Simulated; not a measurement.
A set of related cells and their work function (top / bottom face where they differ).

Cell A: a slab of Ru (hcp, P6₃/mmc) cut along (0001), 21 atoms, hexagonal cell of 5.44 Å (25.7 Å²), symmetry P3m1 within 0.02 Å, 9.5 Å thick under 17 Å of vacuum, in-plane vectors held at the crystal's; planes from bottom to top: Ru4 × 5 | N; added, foreign or displaced atoms, above the top plane: N bound to 3 Ru at 1.93 Å; spin state with PBE: run without spin, k-point mesh 10×10×1.
```
CELL_PARAMETERS angstrom
      5.44359     0.00000     0.00000
      2.72180     4.71429     0.00000
      0.00000     0.00000    26.10536
ATOMIC_POSITIONS crystal
  Ru 0.99936 0.99936 0.31042
  Ru 0.50128 0.99936 0.31042
  Ru 0.99936 0.50128 0.31042
  Ru 0.50000 0.50000 0.31059
  Ru 0.83428 0.33286 0.38977
  Ru 0.33286 0.33286 0.38977
  Ru 0.83333 0.83333 0.38919
  Ru 0.33286 0.83428 0.38977
  Ru 0.00031 0.00031 0.47199
  Ru 0.49938 0.00031 0.47199
  Ru 0.00031 0.49938 0.47199
  Ru 0.50000 0.50000 0.47219
  Ru 0.83370 0.33315 0.55505
  Ru 0.33315 0.33315 0.55505
  Ru 0.83333 0.83333 0.55288
  Ru 0.33315 0.83370 0.55505
  Ru 0.99097 0.99097 0.63746
  Ru 0.51806 0.99097 0.63746
  Ru 0.99097 0.51806 0.63746
  Ru 0.50000 0.50000 0.63397
  N  0.16667 0.16667 0.67559
```

Cell B: a slab of Ru (hcp, P6₃/mmc) cut along (0001), 6 atoms, hexagonal cell of 2.72 Å (6.4 Å²), symmetry P3m1 within 0.02 Å, 9.9 Å thick under 16 Å of vacuum, in-plane vectors held at the crystal's; planes from bottom to top: Ru × 5 | N; added, foreign or displaced atoms, above the top plane: N bound to 3 Ru at 1.96 Å; spin state with PBE: run without spin, k-point mesh 20×20×1.
```
Ru5N
1.0
    2.72180     0.00000     0.00000
    1.36090     2.35714     0.00000
    0.00000     0.00000    26.10536
Ru N
5 1
Direct
  0.00000   0.00000   0.30944
  0.66667   0.66667   0.38893
  0.00000   0.00000   0.47099
  0.66667   0.66667   0.55179
  0.00000   0.00000   0.64314
  0.33333   0.33333   0.68799
```

Computed with an electronic-structure code (plane waves, PAW), its PAW set soft_1, cutoff 420 eV, 500 eV for r2SCAN. The structures are at rest with PBE, within the held lattices; other levels are single points on them. Neutral cells; Fermi-Dirac smearing of at most 0.10 eV in the solids, energies taken to zero width. The lattices are those relaxed with PBE, so at other levels the solids can be strained, which adds to the spread. Larger cells are relaxed from a start prepared with the learned potential CHGNet till forces fall under 0.03 eV/Å, which some starts already meet. Cells are local rest points, mostly with their start's symmetry. No Hubbard U is applied. No correction for cell size. Spin-orbit coupling is left out. A dispersion term ran beside these levels; it doesn't touch the electrons. Vacuum level less Fermi level; the slabs are metallic.

**Question.** Predict the work function (top / bottom face where they differ) (eV) of each cell with r2SCAN.

**Answer.** 
```
cell       r2SCAN
----  -----------
A     5.31 / 5.00
B     7.17 / 5.01
```

With r2SCAN the top face's value of B exceeds that of A by 1.86 eV.

**Question.** And at the other levels?

**Answer.** 
| cell | PBE |
|---|---|
| A | 5.27 / 4.99 |
| B | 6.95 / 5.01 |

With PBE the top face's value of B exceeds that of A by 1.68 eV.

The program is a first-principles code.
